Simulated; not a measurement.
Ce: response to strain

Take Ce in the fcc (Cu type) structure (space group Fm-3m, No. 225; a = 4.582 Å) as the base. Axes: x, y, z lie along the cube axes.

Strains are applied to the cell and any free atomic positions relax; under biaxial strain the out-of-plane vector relaxes too.

Level of theory: PBEsol, spin-orbit coupling left out.

Notes on the quantities. pressure: mean of the normal stresses, compression positive.

```csv
variant,pressure,shortest interatomic distance,space group
base,0.0 GPa,3.240 Å,Fm-3m (No. 225)
"biaxial strain −0.62 %, plane normal [001], relaxed out of plane",0.2 GPa,3.220 Å,I4/mmm (No. 139)
"biaxial strain +2.05 %, plane normal [001], relaxed out of plane",-1.0 GPa,3.241 Å,I4/mmm (No. 139)
"biaxial strain −3.67 %, plane normal [111], relaxed out of plane",3.5 GPa,3.121 Å,R-3m (No. 166)
"biaxial strain −1.62 %, plane normal [111], relaxed out of plane",1.5 GPa,___,R-3m (No. 166)
isotropic strain −4.66 %,9.8 GPa,3.089 Å,Fm-3m (No. 225)
isotropic strain −1.95 %,___,3.177 Å,Fm-3m (No. 225)
isotropic strain +0.86 %,-1.2 GPa,3.268 Å,Fm-3m (No. 225)
uniaxial strain ε_yy = +1.17 %,___,3.240 Å,I4/mmm (No. 139)
tensor shear ε_yz = +3.89 %,0.2 GPa,3.114 Å,Immm (No. 71)
```

**Question.** Complete the table.

**Answer.** 
- biaxial strain −1.62 %, plane normal [111], relaxed out of plane, shortest interatomic distance: 3.188 Å
- isotropic strain −1.95 %, pressure: 3.4 GPa
- uniaxial strain ε_yy = +1.17 %, pressure: -0.6 GPa

The 4f electrons are in the valence with no U and their state was not checked, so volumes and moments can be off. Without a gap, meshes like the base's 17×17×17 leave anisotropic stresses uncertain by several tenths of a GPa, and small strain energies with them. Whether these cells are dynamically stable was not tested. Seeded moments were not kept for the base. The final runs are not spin-polarised.
